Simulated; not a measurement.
## A computed series for Mn4N: response to strain

Start from Mn₄N (space group Pm-3m, No. 221; a = 3.686 Å; ferrimagnetic, with +2.98 μB on the corner Mn and −0.46 μB on each face-centre Mn; a cell from a computed database, its experimental status unchecked). Axes: x, y, z lie along the cube axes.

Strains are applied to the cell and any free atomic positions relax; under biaxial strain the out-of-plane vector relaxes too.

Computed with PBEsol, no spin-orbit coupling.

Candidates:
(a) uniaxial strain ε_xx = −0.24 %
(b) isotropic strain −4.24 %
(c) tensor shear ε_xz = +3.99 %
(d) biaxial strain −4.28 %, plane normal [001]

Notes on the quantities. energy relative to the base: free energy F.

Task: Order them by energy relative to the base, highest first.

Result: (b) isotropic strain −4.24 % (+154 meV/atom), (d) biaxial strain −4.28 %, plane normal [001] (+83 meV/atom), (c) tensor shear ε_xz = +3.99 % (+28 meV/atom), (a) uniaxial strain ε_xx = −0.24 % (+0.1 meV/atom)

Other magnetic orders, which the real material may have, were not ruled out. Without a gap, meshes like the base's 13×13×13 leave anisotropic stresses uncertain by several tenths of a GPa, and small strain energies with them. Whether these cells are dynamically stable was not tested. The base was seeded ferromagnetic and converged to the ferrimagnetic state. The strained cells were seeded ferrimagnetic; the seeded moments were not kept for biaxial strain −4.28 %, plane normal [001].
